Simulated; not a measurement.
Start from a 16-atom supercell of InP in the wurtzite structure (space group P6_3mc, No. 186; a = 4.2070 Å, c = 6.9033 Å; a model cell, its experimental status unchecked) at its relaxed geometry.

Calculations: PBE (PAW; 420 eV plane waves; spin-orbit coupling left out), earlier PAW set.

One neutral defect a cell, atoms relaxed at fixed cell.

One change was made to it. Results:

The pressure goes from zero to -1.2 GPa; the largest displacement of a host atom from its site in the perfect cell comes out as 0.17 Å.

Problem. Which change produced these results?
A. P on a In site (antisite)
B. Hg on a P site, symmetric start
C. N on a P site
D. In on a P site (antisite), symmetric start

Solution. A, P on a In site (antisite). For comparison, the pressure in the other runs: In on a P site (antisite), symmetric start gives 2.7 GPa; N on a P site gives -3.3 GPa; Hg on a P site, symmetric start gives 2.5 GPa.

Other magnetic orders, which the real material may have, were not ruled out. The cell is small, so the values are those of an ordered compound at a high defect concentration; dilute-limit values will differ. The mesh was chosen for an insulator and is coarse for the gapless case. Defects with a symmetric start kept the site's symmetry and may sit on a saddle; the others started slightly shaken. Starting moments died away, wholly or in part, for P on a In site (antisite), In on a P site (antisite), N on a P site and Hg on a P site; another magnetic solution may exist. This is not the structure that InP has at room temperature and ambient pressure.
